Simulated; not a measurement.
**Worked sum: surface energy of the Cu(100) slab, the mean of its two faces**

Subject: the surface energy of the Cu(100) slab, the mean of its two faces. Reaction: 13 Cu (fcc) → cell A.

A: a slab of Cu (fcc, Fm-3m) cut along (100), 13 atoms, square cell of 2.57 Å (6.6 Å²), symmetry P4/mmm, 21.7 Å thick under 16 Å of vacuum, in-plane vectors held at the crystal's; planes from bottom to top: Cu × 13; all atoms within 0.5 Å of the crystal's sites, so no reconstruction; spin state with PBE: run without spin.

Method: PAW, neutral cells at 0 K with nuclei at rest, on structures from PBE. The program runs with its default PAW set. Other levels take these structures. The lattices are those relaxed with PBE, so at other levels the solids can be strained, which adds to the spread. A dispersion term (D3(BJ), or D4 for r2SCAN) was computed beside these levels and is taken off wherever the name lacks it.

Total energies of the cells in eV, at zero smearing width. They compare only within one column; the weights balance every element.

```
cell             atoms  weight        r2SCAN        PBEsol
---------------  -----  ------  ------------  ------------
A: Cu(100) slab     13      +1  -86204.52300  -85652.33454
Cu (fcc)             1     −13   -6631.22701   -6588.75587
```

r2SCAN: (-86204.52300) − 13 × (-6631.22701) = 1.4281 eV; dividing by 2 × 6.588 Å² and converting at 16.022 J/m² per eV/Å² gives 1.74 J/m².

PBEsol: (-85652.33454) − 13 × (-6588.75587) = 1.4917 eV; dividing by 2 × 6.588 Å² and converting at 16.022 J/m² per eV/Å² gives 1.81 J/m².
